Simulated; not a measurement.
## BeSe, response to strain

The reference is BeSe in the zinc blende structure (space group F-43m, No. 216).

```
CELL_PARAMETERS angstrom
      0.00000     2.58878     2.58878
      2.58878     0.00000     2.58878
      2.58878     2.58878     0.00000
ATOMIC_POSITIONS crystal
  Be 0.00000 0.00000 0.00000
  Se 0.25000 0.25000 0.25000
```

Cartesian axes are those of the cell as printed.

Strains are applied to the cell and any free atomic positions relax.

Calculations: PBE (PAW; 420 eV plane waves; no spin-orbit coupling).

Candidates:
(a) tensor shear ε_xy = +0.86 %
(b) tensor shear ε_xy = +1.43 %
(c) tensor shear ε_xy = +1.71 %
(d) tensor shear ε_xy = +2.00 %
(e) tensor shear ε_xy = +0.29 %

Notes on the quantities. energy relative to the base: free energy F.

Order them by energy relative to the base, highest first.

(d) tensor shear ε_xy = +2.00 % (+5.7 meV/atom), (c) tensor shear ε_xy = +1.71 % (+4.2 meV/atom), (b) tensor shear ε_xy = +1.43 % (+2.9 meV/atom), (a) tensor shear ε_xy = +0.86 % (+1.1 meV/atom), (e) tensor shear ε_xy = +0.29 % (+0.1 meV/atom)

Whether these cells are dynamically stable was not tested.
